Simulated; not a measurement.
Consider BeTe in the zinc blende structure (space group F-43m, No. 216; a = 5.664 Å). Axes: x, y, z lie along the cube axes.

It is then changed as follows: compressive biaxial strain of 0.36 % in the plane normal to [001], as in epitaxy on a mismatched substrate; the out-of-plane cell vector and the atoms relax.

Levels (PAW): PBE (420 eV, no SOC); r2SCAN (500 eV, without spin-orbit coupling); HSE06 (420 eV, scalar-relativistic without spin-orbit coupling); PBE+SOC (420 eV, noncollinear with spin-orbit coupling).

At the geometry relaxed with PBE, these levels gave the following band gaps, in shuffled order: (a) 2.66 eV, (b) 1.70 eV, (c) 2.35 eV, (d) 1.99 eV.

Question: Match each gap to its level.

Answer: (a) HSE06; (b) PBE+SOC; (c) r2SCAN; (d) PBE.

Single points use the geometry relaxed with PBE. The hybrid gap comes from the SCF mesh plus the semilocal run's edge points and a few special points and is an upper bound. The spin-orbit shifts are approximate. Spin-orbit coupling, missing from the scalar runs, can matter with Te. Stability against distortions was not tested.
